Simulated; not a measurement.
We consider NbN (P-6m2, No. 187), described by r²SCAN+rVV10 (PAW).

Settings: plane-wave cutoff 560 eV, 24×24×20 k mesh (along the axes of the cell as run), Fermi–Dirac smearing 0.05 eV, no spin polarisation, scalar-relativistic PAW data made under PBE.

Computed at the level's own relaxed cell.

Give the computed lattice parameter a and lattice parameter c.


- lattice parameter a: 2.947 Å
- lattice parameter c: 2.872 Å

The run finds no gap.

Computed values are for the static lattice.
